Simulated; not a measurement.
## PBE against PBEsol: PtAs2, uniaxial strain ε_yy = −1.06 %

Consider PtAs2 (space group Pa-3, No. 205; a = 6.058 Å). Axes: x, y, z lie along the cube axes.

(Cell as relaxed with PBE.)

Levels (PAW, earlier PAW set): PBE (420 eV, no SOC); PBEsol (420 eV, without spin-orbit coupling).

Each level relaxes its own structure.

```tsv
base	PBE	PBEsol
volume per atom	18.53 Å³	17.82 Å³
lattice parameter a	6.058 Å	5.980 Å
```

It is then changed as follows: the cell is compressed by 1.06 % along y with no lateral relaxation, atoms relaxed at fixed cell.

| quantity | PBE | PBEsol |
|---|---|---|
| stress (xx, yy, zz, yz, xz, xy; compression positive) | (0.65, 3.16, 0.65, 0.00, 0.00, 0.00) GPa | ___ |
| shortest interatomic distance | 2.441 Å | ___ |

Question: Given the PBE results, estimate those of PBEsol.

Answer: 
- stress (xx, yy, zz, yz, xz, xy; compression positive), PBEsol: (0.78, 3.56, 0.78, 0.00, 0.00, 0.00) GPa
- shortest interatomic distance, PBEsol: 2.417 Å

PBE's shortest interatomic distance lies 0.024 Å above PBEsol's (1.0 %). Neither level is exact; PBEsol is the comparison here, not a measurement.

Whether these cells are dynamically stable was not tested.
